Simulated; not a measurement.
## V2Ga5 under a change: biaxial strain +1.47 %, plane normal [001], relaxed out of plane

Consider V$_{2}$Ga$_{5}$ (space group P4/mbm, No. 127; a = 8.854 Å, c = 2.644 Å). Axes: x, y, z lie along a, b, c of the conventional cell.

Modification: tensile biaxial strain of 1.47 % in the plane normal to [001], as in epitaxy on a mismatched substrate; the out-of-plane cell vector and the atoms relax.

Computed with an electronic-structure code, PBEsol, PAW, cutoff 420 eV, without spin-orbit coupling. Settings: 5×5×14 k-points, 0.05 eV Fermi–Dirac smearing.

The volume per atom goes up by 0.34 Å³ (14.81 Å³ → 15.15 Å³) and the shortest interatomic distance increases by 0.038 bohr (4.927 bohr → 4.965 bohr). The pressure (mean of the normal stresses, compression positive) goes from zero to -2.5 GPa and the band gap is still zero. The out-of-plane strain amounts to -0.65 % (rough).

Without a gap, meshes like the base's 5×5×14 leave anisotropic stresses uncertain by several tenths of a GPa, and small strain energies with them. Stability against distortions was not tested. Seeded moments were not kept for the base. All final runs are without spin polarisation.
